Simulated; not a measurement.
Take KF in the rock salt structure (space group Fm-3m, No. 225; a = 5.421 Å) as the base. Axes: x, y, z lie along the cube axes.

The values are results of an electronic-structure code, PBE, PAW, cutoff 420 eV, no spin-orbit coupling, not measurements.

Base values:

```
Item       Result
--------  -------
Band gap  5.96 eV
```

The change: biaxial strain −0.83 %, plane normal [111], relaxed out of plane (Cartesian); in-plane vectors clamped, the third vector and the atoms free.

**Question.** What does the calculation give for the energy relative to the base, ratio −ε⊥/ε∥ and band gap after the change?

**Answer.** The energy goes up by 0.4 meV/atom; the ratio −ε⊥/ε∥ amounts to 0.84; the band gap rises by 0.04 eV to 6.00 eV.

Stability against distortions was not tested.
